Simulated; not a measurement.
Cubic perovskite CsCaF3 was calculated with LDA (plane waves, PAW).

Numerical settings: plane-wave cutoff 520 eV, 8×8×8 k mesh, Fermi–Dirac smearing 0.01 eV, scalar-relativistic PAW data made under PBE.

Pressure at four volumes; x = ln(V/17.108 Å³). One pressure is withheld.

```tsv
V (Å³/atom)	x	P (GPa)
16.082	-0.0618	?
16.424	-0.0408	2.98
17.108	0.0000	0.05
18.135	0.0583	-3.23
```

Question: Pass a parabola P(x) through the three rows shown, estimate the bulk modulus and its pressure derivative near zero pressure, and predict the withheld pressure.

Answer: Slopes between the rows: (0.05 − (2.98))/(0.0000 − (-0.0408)) = -71.81 and (-3.23 − (0.05))/(0.0583 − (0.0000)) = -56.26 GPa. Their difference over the span 0.0991 is c = 15.55/0.0991 = 156.9 GPa, so P(x) = 2.98 + (-71.81)(x − (-0.0408)) + 156.9 (x − (-0.0408))(x − (0.0000)). At the middle row B = −dP/dx = −[-71.81 + 156.9 × 0.0408] = 65.4 GPa, and B′ = dB/dP = 2c/B = 4.8. At x = -0.0618 the parabola gives 4.69 GPa; the run gives 4.71 GPa. The Birch–Murnaghan fit to the energies at all volumes has B0 = 64.6 GPa and B′ = 4.8.

Measured, for comparison: bulk modulus 50.9 GPa (room temperature, not corrected to a static lattice; as tabulated in Vaitheeswaran et al. (2016), arXiv:1609.00541). Computed less measured: bulk modulus +27 % (LDA tends to bind too strongly, which stiffens the lattice, and the measured solid is also softened somewhat by temperature).

Note: the cell was held cubic at every volume, and distorted structures of lower symmetry were not tried.

Spin–orbit coupling is not included.
